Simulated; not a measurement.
Take PbI₂ in the CdI2 type structure (space group P-3m1, No. 164; layered) as the base.

```
PbI2
1.0
    4.43893     0.00000     0.00000
   -2.21947     3.84423     0.00000
    0.00000     0.00000     6.74134
Pb I
1 2
Direct
  0.00000   0.00000   0.00000
  0.33333   0.66667   0.28024
  0.66667   0.33333   0.71976
```

Levels (PAW): PBEsol-D3(BJ) (420 eV, spin-orbit coupling left out); r2SCAN (500 eV, no spin-orbit coupling); HSE06 (420 eV, spin-orbit coupling left out).

At the geometry relaxed with PBEsol-D3(BJ), these levels gave the following band gaps, in shuffled order: (a) 2.42 eV, (b) 1.92 eV, (c) 2.69 eV.

Q: Match each gap to its level.

A: (a) r2SCAN; (b) PBEsol-D3(BJ); (c) HSE06.

Single points use the geometry relaxed with PBEsol-D3(BJ). HSE06 was sampled on its mesh, a few special points and the semilocal edge points, so its gap is an upper bound. With I and Pb present, leaving out spin-orbit coupling can change the band edges. Stability against distortions was not tested.
